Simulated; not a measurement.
The starting structures come from a database of crystals and need not be the phases stable at ambient conditions.

 Where the default PAW files enter, the runs use the earlier of the program's two default sets.

**Evanescent states of K2H6PbO6 (R-3, not sure to be the ambient phase, 15 atoms a cell, 11.5 Å³ an atom, -3 GPa at this level) along the normal of (101)**

Computed with PBEsol (plane waves, PAW).

No gap correction and no spin-orbit coupling.

Energies count from the valence-band top; κ is the least over a 6×6 mesh across the current.

```csv
E (eV),κ (1/Å),where
0.06,0.177,Γ
0.17,0.264,Γ
0.28,0.295,Γ
0.39,0.292,Γ
0.49,…,Γ
0.60,…,Γ
0.71,…,Γ
0.82,…,Γ
0.94,…,Γ
1.04,…,Γ
1.16,…,Γ
1.26,0.264,Γ
1.38,…,Γ
1.49,…,Γ
1.59,…,Γ
1.71,0.196,Γ
1.81,0.167,Γ
1.93,0.126,Γ
2.04,0.050,Γ
```

**Question.** Complete the blanks.

**Answer.** 
- 0.49, κ (1/Å): 0.293
- 0.60, κ (1/Å): 0.294
- 0.71, κ (1/Å): 0.294
- 0.82, κ (1/Å): 0.291
- 0.94, κ (1/Å): 0.287
- 1.04, κ (1/Å): 0.282
- 1.16, κ (1/Å): 0.274
- 1.38, κ (1/Å): 0.252
- 1.49, κ (1/Å): 0.237
- 1.59, κ (1/Å): 0.219
